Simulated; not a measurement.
## Step by step: energy of one form of HfO2 over another

We look at the energy of one form of HfO2 over another. The value is E(A) − E(B), in meV per atom.

A: HfO2 (Pnma), 12 atoms in the cell; this is a cell whose start was taken from, or built on, an entry of a structure database, and that this text hasn't matched to a measured one.
```
HfO2
1.0
    0.00000    -3.34887     0.00000
   -5.57621     0.00000     0.00000
    0.00000     0.00000    -6.53325
Hf O
4 8
Direct
  0.75000   0.24909   0.89256
  0.25000   0.75091   0.10744
  0.25000   0.25091   0.39256
  0.75000   0.74909   0.60744
  0.25000   0.02045   0.65828
  0.75000   0.97955   0.34172
  0.75000   0.47955   0.15828
  0.25000   0.52045   0.84172
  0.25000   0.13934   0.07698
  0.75000   0.86066   0.92302
  0.75000   0.36066   0.57698
  0.25000   0.63934   0.42302
```

B: HfO2 (P2₁/c), 12 atoms in the cell.
```yaml
crystal:
  lattice:
    - [5.16079, 0.00000, -0.00470]
    - [0.00000, 5.21227, 0.00000]
    - [-0.89243, 0.00000, 5.27670]
  atoms:
    - { symbol: Hf, position: [0.27575, 0.45714, 0.70842] }
    - { symbol: Hf, position: [0.72425, 0.54286, 0.29158] }
    - { symbol: Hf, position: [0.72425, 0.95714, 0.79158] }
    - { symbol: Hf, position: [0.27575, 0.04286, 0.20842] }
    - { symbol: O, position: [0.44914, 0.74279, 0.97673] }
    - { symbol: O, position: [0.55086, 0.25721, 0.02327] }
    - { symbol: O, position: [0.55086, 0.24279, 0.52327] }
    - { symbol: O, position: [0.44914, 0.75721, 0.47673] }
    - { symbol: O, position: [0.06716, 0.32870, 0.34841] }
    - { symbol: O, position: [0.93284, 0.67130, 0.65159] }
    - { symbol: O, position: [0.93284, 0.82870, 0.15159] }
    - { symbol: O, position: [0.06716, 0.17130, 0.84841] }
```

Setting: static, neutral cells (PAW) whose structures rest at the PBE level. The program runs with its default PAW set. Other levels take these structures. The lattices are those relaxed with PBE, so at other levels the solids can be strained, which adds to the spread. A dispersion term (D3(BJ), or D4 for r2SCAN) was computed beside these levels and is taken off wherever the name lacks it. The runs are scalar-relativistic, without spin-orbit coupling. No phonons were computed, so the higher form may be unstable once its symmetry is let go.

Total energies of the cells in eV, at zero smearing width. They compare only within one column; the weights balance every element.

| cell | atoms | weight | r2SCAN | r2SCAN+D4 |
|---|---|---|---|---|
| A: HfO2 (Pnma) | 12 | +1 | -67504.28443 | -67505.23611 |
| B: HfO2 (P2₁/c) | 12 | −1 | -67505.67814 | -67506.51998 |

r2SCAN: (-67504.28443) − (-67505.67814) = 1.394 eV; dividing by 12 atoms gives 116 meV/atom.

r2SCAN+D4: (-67505.23611) − (-67506.51998) = 1.284 eV; dividing by 12 atoms gives 107 meV/atom.

What follows from the r2SCAN value: Against the thermal energy at 300 K, k_BT = 25.9 meV, the difference of 116.1 meV per atom is 4.5 k_BT. To turn the order at 1000 K, where k_BT = 86.2 meV, the higher one would need 1.3 k_B per atom more entropy.
